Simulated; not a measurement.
# Response to strain in CdS

The parent structure is CdS in the zinc blende structure (space group F-43m, No. 216; a = 5.927 Å). Axes: x, y, z lie along the cube axes.

Strains are applied to the cell and any free atomic positions relax; under biaxial strain the out-of-plane vector relaxes too.

Method: PBE (PAW; 420 eV plane waves; spin-orbit coupling left out).

Notes on the quantities. pressure: mean of the normal stresses, compression positive.

| variant | ratio −ε⊥/ε∥ | shortest interatomic distance | pressure | band gap |
|---|---|---|---|---|
| base | – | 2.566 Å | 0.0 kbar | 1.04 eV |
| biaxial strain −2.50 %, plane normal [001], relaxed out of plane | 1.37 | 2.554 Å | 8.5 kbar | 1.01 eV |
| biaxial strain −2.00 %, plane normal [001], relaxed out of plane | 1.38 | 2.556 Å | 6.7 kbar | 1.02 eV |
| biaxial strain −1.50 %, plane normal [001], relaxed out of plane | 1.38 | 2.559 Å | 5.0 kbar | 1.02 eV |
| biaxial strain −1.00 %, plane normal [001], relaxed out of plane | 1.39 | 2.561 Å | 3.3 kbar | 1.03 eV |
| biaxial strain −0.50 %, plane normal [001], relaxed out of plane | – | ___ | 1.6 kbar | 1.04 eV |
| biaxial strain +0.50 %, plane normal [001], relaxed out of plane | – | 2.569 Å | -1.6 kbar | 1.01 eV |
| biaxial strain +1.00 %, plane normal [001], relaxed out of plane | 1.42 | ___ | -3.1 kbar | 0.98 eV |
| biaxial strain +1.50 %, plane normal [001], relaxed out of plane | 1.43 | 2.574 Å | -4.5 kbar | ___ |
| biaxial strain +2.00 %, plane normal [001], relaxed out of plane | 1.44 | 2.577 Å | -6.0 kbar | 0.93 eV |

### Question
What belongs in the blanks?

### Answer

- biaxial strain −0.50 %, plane normal [001], relaxed out of plane, shortest interatomic distance: 2.564 Å
- biaxial strain +1.00 %, plane normal [001], relaxed out of plane, shortest interatomic distance: 2.571 Å
- biaxial strain +1.50 %, plane normal [001], relaxed out of plane, band gap: 0.96 eV

No phonon test of stability was made.
